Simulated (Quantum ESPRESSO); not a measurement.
## Quantum ESPRESSO run on Ta₂O₅ (I4/mmm, 7 atoms in the cell): self-consistent single point

Computed with LDA (PW92), PseudoDojo standard norm-conserving (LDA) pseudopotentials (plane waves; Quantum ESPRESSO).

Input:

```fortran
&control
   calculation = 'scf',
   prefix = 'run',
   outdir = './out',
   pseudo_dir = './',
   verbosity = 'high',
   tprnfor = .true.,
   tstress = .true.,
/
&system
   ibrav = 7,
   A = 5.30345000,
   C = 9.58705000,
   nat = 7,
   ntyp = 2,
   ecutwfc = 85,
   occupations = 'fixed',
   nbnd = 32,
/
&electrons
   conv_thr = 1.0e-11,
   mixing_beta = 0.5,
/
ATOMIC_SPECIES
Ta   180.9479  Ta.upf
O     15.9990  O.upf
ATOMIC_POSITIONS crystal
Ta    0.00000000    0.19809000    0.19809000
Ta    0.00000000    0.80191000    0.80191000
O     0.00000000    0.00000000    0.00000000
O     0.00000000    0.00000000    0.50000000
O    -0.50000000    0.00000000    0.00000000
O     0.00000000    0.50000000    0.00000000
O    -0.50000000    0.50000000    0.50000000
K_POINTS automatic
6 6 6  0 0 0
```

The program printed (abridged):

```
     G-vector sticks info
     --------------------
     sticks:   dense  smooth     PW     G-vecs:    dense   smooth      PW
     Sum        2813    2813    829                96389    96389   15465

     bravais-lattice index     =            7
     lattice parameter (alat)  =      10.0221  a.u.
     unit-cell volume          =     909.8474 (a.u.)^3
     number of atoms/cell      =            7
     number of atomic types    =            2
     number of electrons       =        56.00
     number of Kohn-Sham states=           32
     kinetic-energy cutoff     =      85.0000  Ry
     charge density cutoff     =     340.0000  Ry
     scf convergence threshold =      1.0E-11
     mixing beta               =       0.5000
     number of iterations used =            8  plain     mixing
     Exchange-correlation= SLA  PW   NOGX NOGC
                           (   1   4   0   0   0   0   0)

     crystal axes: (cart. coord. in units of alat)
               a(1) = (   0.500000  -0.500000   0.903850 )
               a(2) = (   0.500000   0.500000   0.903850 )
               a(3) = (  -0.500000  -0.500000   0.903850 )

     reciprocal axes: (cart. coord. in units 2 pi/alat)
               b(1) = (  1.000000 -1.000000  0.000000 )
               b(2) = (  0.000000  1.000000  0.553189 )
               b(3) = ( -1.000000  0.000000  0.553189 )

     ./Ta.upf
     Pseudo is Norm-conserving + core correction, Zval = 13.0
     Using radial grid of 1432 points,  8 beta functions with:

     ./O.upf
     Pseudo is Norm-conserving + core correction, Zval =  6.0
     Using radial grid of  926 points,  5 beta functions with:

     atomic species   valence    mass     pseudopotential
     Ta               13.00   180.94790     Ta( 1.00)
     O                 6.00    15.99900     O ( 1.00)

     16 Sym. Ops., with inversion, found

     point group D_4h(4/mmm)
     there are 10 classes
   Cartesian axes

   [... lines left out ...]
         7        O      tau(   7) = (  -0.2500000   0.2500000   0.4519252  )

   Crystallographic axes

     site n.     atom                  positions (cryst. coord.)
         1        Ta     tau(   1) = (  0.0000000  0.1980900  0.1980900  )
         2        Ta     tau(   2) = (  0.0000000  0.8019100  0.8019100  )
         3        O      tau(   3) = (  0.0000000  0.0000000  0.0000000  )
         4        O      tau(   4) = (  0.0000000  0.0000000  0.5000000  )
         5        O      tau(   5) = ( -0.5000000  0.0000000  0.0000000  )
         6        O      tau(   6) = (  0.0000000  0.5000000  0.0000000  )
         7        O      tau(   7) = ( -0.5000000  0.5000000  0.5000000  )

     number of k points=    30
                       cart. coord. in units 2pi/alat
        k(    1) = (   0.0000000   0.0000000   0.0000000), wk =   0.0092593
        k(    2) = (  -0.1666667   0.0000000   0.0921982), wk =   0.0740741
        k(    3) = (  -0.3333333   0.0000000   0.1843963), wk =   0.0740741
   [... 27 lines left out ...]

     Dense  grid:    96389 G-vectors     FFT dimensions: (  72,  72,  72)

     Initial potential from superposition of free atoms

     starting charge      55.9985, renormalised to      56.0000
     Self-consistent Calculation

     iteration #  1     ecut=    85.00 Ry     beta= 0.50
     Davidson diagonalization with overlap

---- Real-time Memory Report at c_bands before calling an iterative solver
           299 MiB given to the printing process from OS
           264 MiB allocation reported by mallinfo(arena+hblkhd)
------------------
     ethr =  1.00E-02,  avg # of iterations =  2.1

     total energy              =    -425.09670474 Ry
     estimated scf accuracy    <       3.19864258 Ry

     iteration #  2     ecut=    85.00 Ry     beta= 0.50
     Davidson diagonalization with overlap

---- Real-time Memory Report at c_bands before calling an iterative solver
           319 MiB given to the printing process from OS
           294 MiB allocation reported by mallinfo(arena+hblkhd)
------------------
     ethr =  5.71E-03,  avg # of iterations =  4.1

     total energy              =    -425.82480939 Ry
     estimated scf accuracy    <       2.43792113 Ry

     iteration #  3     ecut=    85.00 Ry     beta= 0.50
   [... lines left out ...]
------------------
     ethr =  4.35E-03,  avg # of iterations =  2.1

     total energy              =    -426.30690600 Ry
     estimated scf accuracy    <       0.03887748 Ry

   [... 12 blocks of this kind left out ...]

     iteration # 16     ecut=    85.00 Ry     beta= 0.50
     Davidson diagonalization with overlap

---- Real-time Memory Report at c_bands before calling an iterative solver
           346 MiB given to the printing process from OS
           323 MiB allocation reported by mallinfo(arena+hblkhd)
------------------
     ethr =  6.04E-13,  avg # of iterations =  4.8

     total energy              =    -426.33039702 Ry
     estimated scf accuracy    <          3.7E-11 Ry

     iteration # 17     ecut=    85.00 Ry     beta= 0.50
     Davidson diagonalization with overlap

---- Real-time Memory Report at c_bands before calling an iterative solver
           346 MiB given to the printing process from OS
           323 MiB allocation reported by mallinfo(arena+hblkhd)
------------------
     ethr =  1.00E-13,  avg # of iterations =  1.8
     End of self-consistent calculation

          k = 0.0000 0.0000 0.0000 ( 12023 PWs)   bands (ev):

   -64.7347 -64.7325 -31.5146 -31.4222 -31.2970 -31.2970 -31.1987 -31.1987
   -14.5194 -13.8729 -13.3746 -12.4758 -12.4758  -2.5860  -2.5278  -2.4444
    -1.5784  -1.4503  -1.4503   0.5260   0.5260   0.5325   1.7465   1.7465
     2.2464   2.5343   2.5343   3.6896   5.2634   5.5303   5.5303   6.1257

     occupation numbers
     1.0000   1.0000   1.0000   1.0000   1.0000   1.0000   1.0000   1.0000
     1.0000   1.0000   1.0000   1.0000   1.0000   1.0000   1.0000   1.0000
     1.0000   1.0000   1.0000   1.0000   1.0000   1.0000   1.0000   1.0000
     1.0000   1.0000   1.0000   1.0000   0.0000   0.0000   0.0000   0.0000

          k =-0.1667 0.0000 0.0922 ( 12032 PWs)   bands (ev):

   -64.7346 -64.7327 -31.5142 -31.4237 -31.2905 -31.2898 -31.2054 -31.2052
   -14.4839 -13.8190 -13.3224 -12.6012 -12.5461  -2.5023  -2.3943  -2.2561
    -1.4200  -1.4100  -1.3716   0.3226   0.3901   0.4975   1.5302   1.6001
     2.0294   2.0366   2.5253   3.5567   5.7285   5.7800   5.9066   6.3719

     occupation numbers
     1.0000   1.0000   1.0000   1.0000   1.0000   1.0000   1.0000   1.0000
     1.0000   1.0000   1.0000   1.0000   1.0000   1.0000   1.0000   1.0000
     1.0000   1.0000   1.0000   1.0000   1.0000   1.0000   1.0000   1.0000
     1.0000   1.0000   1.0000   1.0000   0.0000   0.0000   0.0000   0.0000

   [... 28 blocks of this kind left out ...]

     highest occupied, lowest unoccupied level (ev):     3.6896    5.2634

!    total energy              =    -426.33039702 Ry
     estimated scf accuracy    <          8.5E-12 Ry

     The total energy is the sum of the following terms:
     one-electron contribution =    -293.94451271 Ry
     hartree contribution      =     162.21257576 Ry
     xc contribution           =     -99.49953254 Ry
     ewald contribution        =    -195.09892753 Ry

     convergence has been achieved in  17 iterations

     Forces acting on atoms (cartesian axes, Ry/au):

     atom    1 type  1   force =     0.00000000    0.00000000   -0.00537377
     atom    2 type  1   force =     0.00000000    0.00000000    0.00537377
     atom    3 type  2   force =     0.00000000    0.00000000   -0.00000000
     atom    4 type  2   force =     0.00000000    0.00000000   -0.00000000
     atom    5 type  2   force =    -0.00000000    0.00000000    0.00000000
     atom    6 type  2   force =     0.00000000   -0.00000000   -0.00000000
     atom    7 type  2   force =     0.00000000    0.00000000   -0.00000000

     Total force =     0.007600     Total SCF correction =     0.000002

          total   stress  (Ry/bohr**3)                   (kbar)     P=      -88.55
  -0.00067871   0.00000000   0.00000000          -99.84        0.00        0.00
   0.00000000  -0.00067871   0.00000000            0.00      -99.84        0.00
   0.00000000  -0.00000000  -0.00044834            0.00       -0.00      -65.95

   JOB DONE.
```

The run converged in 17 iterations.

The starting cell comes from a database of computed structures (which also holds hypothetical and non-ambient phases and stackings), without a prior relaxation at this level. Spin-orbit coupling is off. With a pressure of about -9 GPa the cell is away from its equilibrium volume at this level.

Cost on one core of a shared machine: roughly 9 min.
